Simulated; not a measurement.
Input and output of a self-consistent single point for C (R-3m, 2 atoms in the cell) (unnamed code).

Method of the run: PBE (plane waves, PAW; the unnamed code).

```yaml
crystal:
  lattice:
    - [0.00000, 1.79242, 1.79242]
    - [1.79242, 0.00000, 1.79242]
    - [1.79242, 1.79242, 0.00000]
  atoms:
    - { symbol: C, position: [0.00805, 0.00805, 0.00805] }
    - { symbol: C, position: [0.25000, 0.25000, 0.25000] }
```

Reference input (self-consistent single point, DFT, PBE, plane waves, default PAW files): basis.ecutwfc = 420 eV; kpoints.mp_grid.grid = 12 12 12; hamiltonian.xc = pbe; hamiltonian.pseudopotentials = {kind: paw} (the program's default PAW files); scf.occupations.method = fermi_dirac; scf.occupations.width = 0.01 eV. This run's input differs from it in these lines:

Unnamed-code input:
```diff
@@ -11,3 +11,3 @@
 kpoints:
-  mp_grid: { grid: [12, 12, 12] }
+  mp_grid: { grid: [6, 6, 6] }
 hamiltonian:
```

Output, abridged:

```
SCF iter   1: F=—  HF=-501.556704 eV  |F-HF|=—  |Δ(HF+E_count)|=         —  Δρ=2.12e-3  dr2=2.36e-4  ethr=1.77e-3  ⟨swp⟩=5.4  Hψ=1709  notcnv=0
all-band conjugate gradients solve this SCF's bands
preconditioner: auto → none
SCF iter   2: F=—  HF=-501.556701 eV  |F-HF|=—  |Δ(HF+E_count)|=   3.07e-6  Δρ=1.06e-3  dr2=5.74e-5  ethr=2.95e-6  ⟨swp⟩=2.7  Hψ=750  notcnv=0
   [... lines left out ...]
SCF iter   4: F=-501.556734 eV  HF=-501.556734 eV  |F-HF|=4.22e-8  |Δ(HF+E_count)|=   6.16e-7  Δρ=3.98e-5  dr2=6.46e-8  ethr=1.95e-8  ⟨swp⟩=2.1  Hψ=384  notcnv=0
iter 5 did not close the SCF: its close was put off for the readings that it lacked (scf_convergence_deferred on its scf_iter line)
SCF iter   5: F=-501.556734 eV  HF=-501.556734 eV  |F-HF|=1.33e-10  |Δ(HF+E_count)|=   5.02e-8  Δρ=2.15e-6  dr2=2.65e-10  ethr=8.08e-10  ⟨swp⟩=2.8  Hψ=386  notcnv=0
SCF iter   6: F=-501.556734 eV  HF=-501.556734 eV  |F-HF|=3.81e-12  |Δ(HF+E_count)|=  1.80e-10  Δρ=4.56e-7  dr2=1.75e-11  ethr=3.31e-12  ⟨swp⟩=1.0  Hψ=770  notcnv=0
SCF 1 converged in 6 iterations: F = -501.556734 eV  dr2 = 1.75e-11
Free energy (F): -501.556734 eV
Internal energy: -501.556734 eV  (E = F + TS)
E sigma→0 (E₀):  -501.556734 eV
Fermi energy:    15.307024 eV
--- Forces (eV/Å), atoms counted from 1 ---
  atom   1  C     -1.13743776    -1.13743776    -1.13743776
  atom   2  C      1.13743776     1.13743776     1.13743776
--- Stress (GPa, compression-positive) ---
       -3.739544       1.392266       1.392266
        1.392266      -3.739544       1.392266
        1.392266       1.392266      -3.739544
  P = ⅓ Tr σ = -3.7395 GPa (-37.395 kbar)
  The stress holds the Pulay correction. Without it, at fixed plane waves, as pw.x and ABINIT print it: P = -4.7718 GPa
```

The run converged in 6 iterations. Against the reference run the free energy rises by 4.7 meV/atom, the pressure hardly changes (-3.80 to -3.74 GPa), the largest force hardly changes (1.962 to 1.970 eV/Å) and the gap on the mesh hardly changes (3.632 to 3.630 eV). The full log also holds: “iter 4 did not close the SCF: its close was put off for the readings that it lacked (scf_convergence_deferred on its scf_iter line)”.

The starting cell has typed, rounded lattice constants, without a prior relaxation at this level. Its lattice was rescaled by up to half a per cent. One atom was moved a little off its site on purpose. With a pressure of about -4 GPa the cell is away from its equilibrium volume at this level. Forces in this geometry exceed 1 eV/Å. The unnamed code's pressure includes its estimate of the finite-basis (Pulay) stress. Without the estimate this run gives -4.77 GPa.
